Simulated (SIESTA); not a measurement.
A short convergence ladder for Na (Im-3m, 1 atom in the cell)

```xyz
1
Lattice="-2.1406 2.1406 2.1406 2.1406 -2.1406 2.1406 2.1406 2.1406 -2.1406" Properties=species:S:1:pos:R:3 pbc="T T T"
Na     0.0000     0.0000     0.0000
```

Base method: GGA PBE, numerical atomic orbitals DZP, PseudoDojo PBE standard norm-conserving potentials (rewritten from UPF to PSML) (SIESTA).

Base settings: XC.functional = GGA; XC.authors = PBE; potentials = PseudoDojo PBE standard; PAO.BasisSize = DZP; PAO.EnergyShift = 0.01 Ry; MeshCutoff = 400 Ry; kgrid.MonkhorstPack = 11 11 11; OccupationFunction = FD; ElectronicTemperature = 1160.45 K; MaxSCFIterations = 150.

Core times come from one kind of shared machine, to one figure; runs under 30 s give none.

**The size of a vacancy's supercell**

On Na (Im-3m, 2 atoms in the cell), and larger cells.

Steps: 2 x 1 x 1 supercell, one Na atom taken out, nothing relaxed; 2 x 2 x 2 supercell, one Na atom taken out, nothing relaxed; and so on, with the mesh thinned in proportion.

Only quantities that move along the ladder and can be compared are tabulated.

```tsv
atoms	unrelaxed vacancy energy (eV)	core time / last (rough)
2	0.386	–
8	0.561	0.3
12	0.585	0.5
18	0.598	0.5
27	0.611	1
```

Smallest size that holds the unrelaxed vacancy energy within 0.1 eV of the last step, with all finer ones: 8, at about 0.3 of the last step's time; the step before is off by 0.23 eV.

On the base run: the starting cell has typed, rounded lattice constants, without a prior relaxation at this level. Its lattice was rescaled by up to half a per cent. Values carry the incompleteness of an atom-centred basis.

Left out of this page: 1 run of the series outside the window shown, repeating another row's setting, or not comparable.
